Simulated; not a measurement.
Start from PbO₂ in the rutile structure (space group P4_2/mnm, No. 136; a = 4.9983 Å, c = 3.4115 Å).

Structures relaxed with plane-wave PAW DFT at the PBEsol level (unnamed code 420 eV), no spin-orbit coupling.

Base:

Simulated powder pattern, Cu Kα, λ = 1.54184 Å (kinematic, ideal powder, no thermal factors, no anomalous dispersion; the 14 strongest lines at most, above 2 %, up to 2θ = 90°):

```
2θ (°)  I/Imax (%)    hkl
------  ----------  -----
25.20          100  (110)
31.76           95  (101)
35.93           30  (200)
48.70           73  (211)
51.73           16  (220)
53.74          8.2  (002)
58.38           18  (310)
60.24           19  (112)
61.99           21  (301)
66.35           11  (202)
73.78           17  (321)
77.83         10.0  (222)
83.36           14  (312)
84.89           14  (411)
```

After one change:

Simulated powder pattern, Cu Kα, λ = 1.54184 Å (kinematic, ideal powder, no thermal factors, no anomalous dispersion; the 14 strongest lines at most, above 2 %, up to 2θ = 90°):

| 2θ (°) | I/Imax (%) |
|---|---|
| 25.00 | 100 |
| 31.66 | 94 |
| 35.64 | 30 |
| 48.40 | 73 |
| 51.29 | 17 |
| 53.69 | 8.0 |
| 57.88 | 18 |
| 60.10 | 18 |
| 61.54 | 21 |
| 66.12 | 11 |
| 73.19 | 17 |
| 77.43 | 9.9 |
| 82.88 | 14 |
| 84.15 | 14 |

Question: Which of these changes matches the shifts?
A. pressure −2 GPa
B. pressure 10 GPa
C. pressure −1 GPa
D. pressure 3 GPa

Answer: A, pressure −2 GPa. Its volume per atom is 14.44 Å³ against 14.20 Å³, and its space group is P4_2/mnm (No. 136).

Load acts through the strain it causes; cell and atoms are relaxed under it. Whether these cells are dynamically stable was not tested. Competing high-pressure phases were not computed. The final runs are not spin-polarised.
